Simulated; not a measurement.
# (AlAs)7/(MgS)7 zinc blende (110) superlattice on AlAs (MgS held in this type, which need not be the stable form)

A (110) superlattice of 7 layers of AlAs and 7 of MgS (both in the zinc blende type), in-plane lattice that of AlAs; the cell holds Al7As7Mg7S7 (MgS held in this type, which need not be the stable form). Offsets are the edge of MgS less that of AlAs.

Values marked by level come from PBE (plane waves to 420 eV, PAW); HSE06 (plane waves to 420 eV, PAW). Geometries and values that name no level are of the first. Spin–orbit coupling is left out; PBE gaps are too small against experiment. Its k-point mesh 6×4×1, Fermi–Dirac width 0.01 eV. HSE06 ran on meshes of its own (4×3×1, 5×4×5); its edges and gaps are taken over the mesh and over extra points off it, mostly where PBE has its edges.

- period: 28.20 Å
- in-plane lattice vector: 4.051 Å
- strain of bulk MgS held on this lattice, in plane and along the normal: +0.55 and +0.51 %, then -0.46 %
- PBE gap of the superlattice over the mesh and listed points off it: 1.57 eV
- HSE06 gap of the superlattice over the mesh and listed points off it: 2.30 eV
- valence offset, MgS less AlAs (PBE): -1.91 eV
- valence offset, MgS less AlAs (HSE06 edges on the PBE line-up): -2.20 eV

```xyz
28
Lattice="4.0512 0.0000 0.0000 0.0000 5.7272 0.0000 0.0000 0.0000 28.2010" Properties=species:S:1:pos:R:3 pbc="T T T"
Al     0.0000    -0.0910     0.0393
As     2.0256     1.2970    -0.0083
Al     2.0256     2.6754     2.0267
As     0.0000     4.1147     2.0013
Al     0.0000    -0.1742     4.0371
As     2.0256     1.2570     4.0536
Al     2.0256     2.6894     6.0701
As     0.0000     4.1220     6.0701
Al     0.0000    -0.1742     8.1031
As     2.0256     1.2570     8.0865
Al     2.0256     2.6754    10.1135
As     0.0000     4.1147    10.1388
Al     0.0000    -0.0910    12.1009
As     2.0256     1.2970    12.1484
Mg     2.0256     2.9606    14.1335
S      0.0000     4.4256    14.1291
Mg     0.0000     0.1906    16.1430
S      2.0256     1.5963    16.1904
Mg     2.0256     3.0489    18.1773
S      0.0000     4.4702    18.1538
Mg     0.0000     0.1807    20.1706
S      2.0256     1.6008    20.1706
Mg     2.0256     3.0489    22.1638
S      0.0000     4.4702    22.1873
Mg     0.0000     0.1906    24.1982
S      2.0256     1.5963    24.1507
Mg     2.0256     2.9606    26.2076
S      0.0000     4.4256    26.2120
```
